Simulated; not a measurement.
# Li2S: stress against strain

Li2S (antifluorite, Fm-3m, 15.479 Å³/atom at rest, cube axes along x, y and z) under a strain ε along a cube axis (axis z), the other axes held. PBE in a plane-wave DFT program (PAW, default set), 420 eV, 10×10×10 Γ-centred mesh, Fermi-Dirac smearing 0.05 eV; ions are relaxed within the symmetry of each cell. Stress is positive for a compressed cell.

Here s stands for strain and y for stress zz.

```csv
strain (%),stress zz (GPa)
-1.50,1.29
-1.00,0.85
-0.50,0.43
0.00,0.00
0.50,-0.42
1.00,-0.83
1.50,-1.24
3.00,?
```

The 7 complete rows are fitted with a straight line, y against s. Means: s 0, y 0.011. About the means, the sum of products is -5.9000 and the sum of squares of s is 7.0000; the slope is their ratio. Least squares gives y = 0.011 - 0.8429·s. Residuals (row less fit): 0.015, -0.004, -0.002, -0.011, -0.010, 0.002, 0.013; standard error 0.011 (degrees of freedom: 5). The slope gives the elastic constant C11 = 84 ± 0.4 GPa.

Problem. Estimate the missing y (s = 3.00); what did the run itself give?

Solution. y = 0.011 - 0.8429 × 3.0 = -2.518 GPa. The calculation gives -2.42 GPa, 0.098 GPa above the prediction (2.6 % of the range of y in the table). The row lies outside the fitted rows, so this is an extrapolation. From the scatter of the fitted rows alone, a prediction at this place has a standard error of 0.017 GPa, so the miss is 5.8 times that.

One order more, fitted to all 13 runs of the series, follows each within 0.01, so the miss is the next term of a smooth law. Rows are the converged runs of the series near zero and its far end; series whose fitted rows scatter by over a few per cent of the range, as at a crossing or softening among them, aren't shown in this form. Most that stay on the fit to the last digits aren't either.
